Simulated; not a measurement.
## KI, pressure series

Start from KI in the rock salt structure (space group Fm-3m, No. 225).

```
KI
1.0
    0.00000     3.59121     3.59121
    3.59121     0.00000     3.59121
    3.59121     3.59121     0.00000
K I
1 1
Direct
  0.00000   0.00000   0.00000
  0.50000   0.50000   0.50000
```

Cell and atoms are relaxed at each pressure.

The values are results of PBE/PAW, no spin-orbit coupling, not measurements.

Notes on the quantities. hole mass: degenerate bands, along [100].

| case | electron mass | hole mass | band gap | lattice parameter a |
|---|---|---|---|---|
| base | 0.34 mₑ (at Γ) | 0.51, 2.8, 2.8 mₑ (at Γ) | 3.86 eV | 7.182 Å |
| pressure −1 GPa | 0.37 mₑ (at Γ) | – | 3.60 eV | 7.496 Å |
| pressure 0.3 GPa | 0.33 mₑ (at Γ) | 0.49, 2.7, 2.7 mₑ (at Γ) | 3.92 eV | 7.117 Å |
| pressure 0.7 GPa | 0.33 mₑ (at Γ) | 0.47, 2.6, 2.6 mₑ (at Γ) | 3.99 eV | 7.043 Å |
| pressure 1.5 GPa | 0.32 mₑ (at Γ) | 0.43, 2.4, 2.4 mₑ (at Γ) | 4.11 eV | 6.926 Å |
| pressure 3 GPa | 0.31 mₑ (at Γ) | 0.39, 2.2, 2.2 mₑ (at Γ) | 4.31 eV | 6.758 Å |
| pressure 5 GPa | 1.2 mₑ along k, 0.37 mₑ across (at X) | 0.35, 2.0, 2.0 mₑ (at Γ) | 4.50 eV | 6.596 Å |
| pressure 7.5 GPa | 1.2 mₑ along k, 0.35 mₑ across (at X) | 0.31, 1.8, 1.8 mₑ (at Γ) | 4.29 eV | 6.446 Å |
| pressure 10 GPa | 1.2 mₑ along k, 0.33 mₑ across (at X) | 0.29, 1.7, 1.7 mₑ (at Γ) | 4.11 eV | 6.329 Å |

Spin-orbit coupling, missing from the scalar runs, can matter with I. Load acts through the strain it causes; cell and atoms are relaxed under it. Effective masses come from finite differences of ±0.01 Å⁻¹. Along k means along the line from Γ to the band edge. No phonon test of stability was made. No other phases were tried under pressure.
